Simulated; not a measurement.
**ZnO under a change: biaxial strain +2.06 %, plane normal [001], relaxed out of plane**

Consider ZnO in the wurtzite structure (space group P6_3mc, No. 186; a = 3.2352 Å, c = 5.2113 Å). Axes: x lies along a and z along c of the hexagonal cell.

It is then changed as follows: biaxial strain +2.06 %, plane normal [001], relaxed out of plane (Cartesian); in-plane vectors clamped, the third vector and the atoms free.

Computed with r2SCAN, PAW, 500 eV (no spin-orbit coupling), earlier PAW set. Settings: 12×12×7 k-points, 0.05 eV Fermi–Dirac smearing.

```tsv
quantity	base	changed	shift
volume per atom	11.81 Å³	12.03 Å³	+0.22 Å³
space group	P6_3mc (No. 186)	P6_3mc (No. 186)	–
shortest interatomic distance	1.970 Å	1.986 Å	+0.016 Å
band gap	1.23 eV	1.25 eV	+0.015 eV
gap character	direct at Γ	direct at Γ	–
width of the top valence band	1.83 eV	1.80 eV	-0.024 eV
electron mass (principal values)	0.19 mₑ (at Γ)	0.18, 0.18, 0.20 mₑ (at Γ)	–
valence-band top at Γ (three highest levels, from the VBM)	0.00, 0.00, -0.10 eV	0.00, 0.00, -0.09 eV	–
out-of-plane strain	–	-2.18 %	–
ratio −ε⊥/ε∥	–	1.06	–
```

Final structure (turned so that z lies along the plane normal):

```xyz
4
Lattice="3.3019 0.0000 0.0000 1.6509 2.8595 0.0000 0.0000 0.0000 5.0975" Properties=species:S:1:pos:R:3 pbc="T T T"
Zn     3.3019     1.9063     0.0408
Zn     1.6509     0.9532     2.5896
O      3.3019     1.9063     3.1462
O      1.6509     0.9532     0.5974
```

Masses are band curvatures over ±0.01 Å⁻¹ around the edge. One number stands for values within 4 % of each other. No phonon test of stability was made.
